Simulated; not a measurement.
Starting geometry of a relaxation of a model of amorphous Ti38Si38 on silicon (001), as a machine-learned potential (CHGNet) left it. It is a model cell: composition and starting density were chosen by hand.

```
CELL_PARAMETERS angstrom
     10.94000     0.00000     0.00000
      0.00000    10.94000     0.00000
      0.00000     0.00000    24.31900
ATOMIC_POSITIONS crystal
  Si 0.10670 0.10810 0.00871
  Si 0.38525 0.50659 0.97802
  Si 0.10665 0.61500 0.00485
  Si 0.37483 0.87861 0.99718
  Si 0.64554 0.19471 0.98129
  Si 0.84537 0.30995 0.97077
  Si 0.64107 0.66781 0.00430
  Si 0.90709 0.80355 0.97503
  Si 0.97353 0.24448 0.05110
  Si 0.24759 0.99649 0.06154
  Si 0.98994 0.74193 0.06196
  Si 0.24474 0.49756 0.05558
  Si 0.49727 0.26286 0.04825
  Si 0.70773 0.87972 0.01699
  Si 0.48990 0.75593 0.06331
  Si 0.73791 0.51488 0.06341
  Si 0.11497 0.37075 0.11116
  Si 0.37651 0.12879 0.11330
  Si 0.12035 0.87393 0.11877
  Si 0.36574 0.62331 0.11859
  Si 0.61781 0.37823 0.11350
  Si 0.86295 0.11903 0.11338
  Si 0.62169 0.87329 0.11958
  Si 0.86635 0.62413 0.12296
  Si 0.99367 0.00228 0.17510
  Si 0.24583 0.24994 0.17257
  Si 0.99664 0.49548 0.17590
  Si 0.24562 0.74925 0.17838
  Si 0.49782 0.00302 0.17649
  Si 0.74461 0.24745 0.17417
  Si 0.49424 0.49987 0.17657
  Si 0.74408 0.75168 0.18046
  Si 0.11970 0.12543 0.23437
  Si 0.37139 0.37489 0.23521
  Si 0.12279 0.62344 0.23788
  Si 0.37235 0.87683 0.23736
  Si 0.62150 0.12551 0.23655
  Si 0.87312 0.37260 0.23510
  Si 0.62111 0.62529 0.23828
  Si 0.87133 0.88000 0.23825
  Si 0.99565 0.24748 0.29546
  Si 0.24568 0.00169 0.29575
  Si 0.99680 0.75575 0.29582
  Si 0.25170 0.49796 0.29658
  Si 0.49684 0.24974 0.29482
  Si 0.74791 0.00332 0.30040
  Si 0.49931 0.74985 0.29958
  Si 0.75092 0.50237 0.29471
  Si 0.12951 0.36299 0.35121
  Si 0.36886 0.12108 0.35673
  Si 0.11881 0.87967 0.35588
  Si 0.37266 0.62741 0.35803
  Si 0.62850 0.37372 0.35141
  Si 0.87037 0.13259 0.36138
  Si 0.63147 0.86979 0.36078
  Si 0.87194 0.63260 0.35271
  Si 0.99819 0.00149 0.41820
  Si 0.23908 0.24089 0.41446
  Si 0.80160 0.41621 0.48545
  Si 0.23226 0.74962 0.41545
  Si 0.49030 0.98930 0.41266
  Si 0.74090 0.26423 0.42009
  Si 0.51968 0.50888 0.40616
  Si 0.76287 0.74059 0.42225
  Si 0.10781 0.13190 0.47683
  Si 0.46605 0.36611 0.54033
  Si 0.03304 0.72898 0.53985
  Si 0.36348 0.86965 0.46758
  Si 0.54245 0.04980 0.50277
  Si 0.80706 0.37718 0.58448
  Si 0.60232 0.50224 0.49735
  Si 0.89157 0.85811 0.48159
  Ti 0.80986 0.63450 0.52963
  Ti 0.77701 0.37834 0.81460
  Ti 0.44131 0.15735 0.59299
  Ti 0.62080 0.21029 0.87585
  Ti 0.55783 0.66223 0.68521
  Ti 0.80677 0.08395 0.78598
  Ti 0.11126 0.64690 0.72813
  Ti 0.52866 0.42429 0.75418
  Ti 0.61992 0.66055 0.80783
  Ti 0.82949 0.14886 0.60431
  Ti 0.13063 0.86386 0.98615
  Ti 0.81094 0.74417 0.70693
  Ti 0.11581 0.08392 0.80927
  Ti 0.79013 0.29946 0.70007
  Ti 0.55277 0.98910 0.94700
  Ti 0.71613 0.78346 0.91408
  Ti 0.36895 0.25424 0.80882
  Ti 0.87241 0.56482 0.98125
  Ti 0.90140 0.64191 0.81849
  Ti 0.61850 0.96797 0.59510
  Ti 0.27380 0.89441 0.88293
  Ti 0.37450 0.78041 0.77704
  Ti 0.62022 0.43656 0.97407
  Ti 0.17309 0.86207 0.61490
  Ti 0.41298 0.28769 0.94315
  Ti 0.65870 0.24369 0.52323
  Ti 0.14205 0.90831 0.49674
  Ti 0.41991 0.95700 0.67973
  Ti 0.10013 0.40469 0.82235
  Ti 0.00658 0.07469 0.69096
  Ti 0.96199 0.89251 0.87877
  Ti 0.86460 0.04851 0.98179
  Ti 0.10265 0.38311 0.96464
  Ti 0.09798 0.63981 0.90200
  Ti 0.93328 0.20596 0.88187
  Ti 0.58251 0.38142 0.63370
  Ti 0.89407 0.88910 0.59153
  Ti 0.55335 0.97147 0.82543
  Si 0.77962 0.98837 0.68131
  Si 0.96344 0.91230 0.77219
  Si 0.62202 0.14688 0.66153
  Si 0.76939 0.02631 0.51879
  Si 0.17671 0.23656 0.73388
  Si 0.94615 0.47198 0.74438
  Si 0.73341 0.52774 0.73542
  Si 0.23069 0.09412 0.64636
  Si 0.33883 0.01637 0.78868
  Si 0.19941 0.23821 0.88670
  Si 0.76887 0.84489 0.81264
  Si 0.39783 0.09764 0.88400
  Si 0.61040 0.20504 0.76825
  Si 0.11923 0.78287 0.81616
  Si 0.31956 0.72637 0.67615
  Si 0.33497 0.35465 0.61687
  Si 0.05867 0.06830 0.57726
  Si 0.73400 0.55202 0.88973
  Si 0.38743 0.51282 0.67620
  Si 0.96503 0.66070 0.62732
  Si 0.25105 0.60167 0.81928
  Si 0.09828 0.05109 0.91671
  Si 0.93611 0.45465 0.89134
  Si 0.36585 0.94871 0.55962
  Si 0.20213 0.91358 0.72163
  Si 0.27141 0.45732 0.89461
  Si 0.48356 0.77940 0.88182
  Si 0.75778 0.01951 0.88611
  Si 0.30983 0.70181 0.94445
  Si 0.75462 0.55578 0.63610
  Si 0.69163 0.75181 0.60374
  Si 0.27752 0.43980 0.75207
  Si 0.54689 0.43317 0.86427
  Si 0.43154 0.22856 0.69919
  Si 0.60707 0.85688 0.73838
  Si 0.00643 0.84060 0.68237
  Si 0.96474 0.24919 0.76998
  Si 0.46506 0.78276 0.60425
```

Method: PBE, scalar-relativistic without spin-orbit coupling (plane waves to 420 eV, PAW). Sampling: the zone centre alone; Fermi-Dirac width 0.05 eV; no spin polarisation. One k-point is coarse where levels lie close to the Fermi energy, as here: forces can move by some tenths of an eV/Å on a denser mesh. The cell may change along c alone.

Neighbours within Si-Si 2.74 Å, Si-Ti 3.30 Å, Ti-Ti 3.96 Å count as bonded.

Q: What does the relaxation do?

A: The energy falls by 109 meV/atom in 93 steps, and the largest force component goes from 1.15 to 0.027 eV/Å. The calculation finished and met its thresholds. The volume changes by -9.6 %, to 2632.3 Å³ (the energy change holds a step of up to some meV/atom where a fresh plane-wave basis is taken at the new cell). Stress components of up to 4.0 GPa stay. Mean coordination at one set of cut-offs (metal atoms count anions alone where O, N, F or Cl are present; crystal and film together): Si 5.69 to 5.92, Ti 13.32 to 13.97.

Q: Which 12 atoms move most, and how (Å, apart from the cell's own change and a common shift)?

A: 
```json
[
 {"atom": "Si148", "dx": "0.76", "dy": "-0.36", "dz": "-1.56"},
 {"atom": "Si130", "dx": "1.27", "dy": "-0.80", "dz": "-0.62"},
 {"atom": "Ti100", "dx": "-1.06", "dy": "1.21", "dz": "0.26"},
 {"atom": "Si66", "dx": "-1.19", "dy": "-0.45", "dz": "-0.99"},
 {"atom": "Si118", "dx": "-0.53", "dy": "1.36", "dz": "-0.65"},
 {"atom": "Si126", "dx": "-1.08", "dy": "0.74", "dz": "-0.91"},
 {"atom": "Ti108", "dx": "-0.90", "dy": "0.41", "dz": "-1.15"},
 {"atom": "Ti84", "dx": "-0.69", "dy": "1.30", "dz": "0.01"},
 {"atom": "Si68", "dx": "0.07", "dy": "-1.38", "dz": "-0.22"},
 {"atom": "Si113", "dx": "0.00", "dy": "0.69", "dz": "-1.19"},
 {"atom": "Si128", "dx": "0.61", "dy": "1.19", "dz": "-0.27"},
 {"atom": "Si60", "dx": "-0.73", "dy": "-0.90", "dz": "0.64"}
]
```
